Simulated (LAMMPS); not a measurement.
One boundary with several potentials: a symmetric tilt boundary about [111] in Al (fcc), boundary plane (41-5) of one grain on (14-5) of the other, Σ7.

The levels:
- EAM-type AlCu.eam.alloy: classical force field (static), pair style eam/alloy, file AlCu.eam.alloy (LAMMPS); Cai and Ye, Phys Rev B, 54, 8398-8410 (1996)
- EAM-type AlFe_mm.eam.fs: classical force field (static), pair style eam/fs, file AlFe_mm.eam.fs (LAMMPS); Mendelev, Srolovitz, Ackland and Han, J Mater Res 20, 208-218 (2005)
- EAM-type Al_jnp.eam: classical force field (static), pair style eam, file Al_jnp.eam (LAMMPS); Jacobsen, Norskov and Puska, Phys Rev B, 35, 7423 (1987)
- EAM-type Al_mm.eam.fs: classical force field (static), pair style eam/fs, file Al_mm.eam.fs (LAMMPS)
- EAM-type NiAlH_jea.eam.alloy: classical force field (static), pair style eam/alloy, file NiAlH_jea.eam.alloy (LAMMPS); Moody and Baskes, Modell Sim Mater Sci Eng, 3, 289-307 (1995)

| potential | energy | excess volume | lattice constant |
|---|---|---|---|
| EAM-type AlCu.eam.alloy | 0.398 J/m² | 0.19 Å | 4.050 Å |
| EAM-type AlFe_mm.eam.fs | 0.539 J/m² | 0.37 Å | 4.033 Å |
| EAM-type Al_jnp.eam | 0.551 J/m² | 0.13 Å | 3.988 Å |
| EAM-type Al_mm.eam.fs | 0.526 J/m² | 0.39 Å | 4.045 Å |
| EAM-type NiAlH_jea.eam.alloy | 0.226 J/m² | 0.49 Å | 4.050 Å |

Caution: the potential EAM-type AlFe_mm.eam.fs is made for dilute Fe in Al.

Caution: the potential EAM-type NiAlH_jea.eam.alloy is made for Ni, Ni3Al and hydrogen in them.
